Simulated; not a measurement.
# Ti2N: response to strain

Base system: Ti$_{2}$N in the anti-rutile structure (space group P4_2/mnm, No. 136; a = 4.902 Å, c = 3.003 Å). Axes: x, y, z lie along a, b, c of the conventional cell.

Strains are applied to the cell and any free atomic positions relax.

All numbers come from Kohn–Sham DFT with the PBEsol functional, run with PAW and 420 eV plane waves, spin-orbit coupling left out.

Notes on the quantities. energy relative to the base: free energy F; pressure: mean of the normal stresses, compression positive.

| change | energy relative to the base | shortest interatomic distance | pressure |
|---|---|---|---|
| base | 0 meV/atom | 2.058 Å | 0.0 GPa |
| uniaxial strain ε_xx = −3.33 % | +14 meV/atom | 2.025 Å | (withheld) |
| tensor shear ε_xz = +2.47 % | +14 meV/atom | 2.033 Å | (withheld) |
| tensor shear ε_xz = +0.47 % | (withheld) | (withheld) | 0.0 GPa |

Task: What belongs in the blanks?

Result: 
- uniaxial strain ε_xx = −3.33 %, pressure: 7.7 GPa
- tensor shear ε_xz = +2.47 %, pressure: 0.3 GPa
- tensor shear ε_xz = +0.47 %, energy relative to the base: +0.5 meV/atom
- tensor shear ε_xz = +0.47 %, shortest interatomic distance: 2.053 Å

Without a gap, meshes like the base's 10×10×15 leave anisotropic stresses uncertain by several tenths of a GPa, and small strain energies with them. Stability against distortions was not tested. All final runs are without spin polarisation.
